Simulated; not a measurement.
Base system: Mg2Sn (space group Fm-3m, No. 225; a = 6.818 Å; relaxed with 0.1 eV smearing). Axes: x, y, z lie along the cube axes.

The values are results of PBE (plane waves to 420 eV, PAW, no SOC), earlier PAW set, not measurements.

Base values:

The volume per atom comes out as 26.41 Å³ and the band gap is zero.

Perturbation: uniaxial stress, 0.5 GPa tension along x; all other stress components relax to zero.

### Question
What does the calculation give for the volume per atom, energy relative to the base and band gap after the change?

### Answer
The volume per atom rises by 0.11 Å³ (26.41 Å³ → 26.52 Å³); the energy goes up by 0.4 meV/atom; the band gap is still zero.

Load acts through the strain it causes; cell and atoms are relaxed under it. Beyond what the load breaks, stability against distortions was not tested.

The program is a code for electronic structure.
